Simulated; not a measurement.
Rutile ZnF2, treated with RPBE (plane waves, PAW).

Settings: plane-wave cutoff 520 eV, 8×8×12 k mesh (along the axes of the cell as run), Fermi–Dirac smearing 0.01 eV, scalar-relativistic PAW data made under PBE.

Cell (measured lattice):

```cif
data_F4Zn2
_chemical_formula_sum 'Zn2 F4'
_space_group_name_H-M_alt 'P42/mnm'
_space_group_IT_number 136
_space_group_name_Hall '-P 4n 2n'
_cell_length_a 4.70400
_cell_length_b 4.70400
_cell_length_c 3.13400
_cell_angle_alpha 90.000
_cell_angle_beta 90.000
_cell_angle_gamma 90.000
loop_
_atom_site_label
_atom_site_type_symbol
_atom_site_symmetry_multiplicity
_atom_site_Wyckoff_symbol
_atom_site_fract_x
_atom_site_fract_y
_atom_site_fract_z
_atom_site_occupancy
Zn1 Zn 2 a 0.00000 0.00000 0.00000 1
F1 F 4 f 0.30240 0.30240 0.00000 1
```

Problem. Estimate the band gap that the calculation returns.

Solution. 
- band gap: 3.75 eV (direct)

Measured, for comparison: band gap 7.5 ± 0.5 eV (temperature not stated, midpoint of the printed range; as tabulated in Kurzydłowski et al. (2020), arXiv:1912.01850). Computed (rounded) less measured: band gap -3.75 eV.

Note: cell and atoms aren't relaxed at this level (pressure 10.9 GPa).

The result took roughly 40 core-seconds.
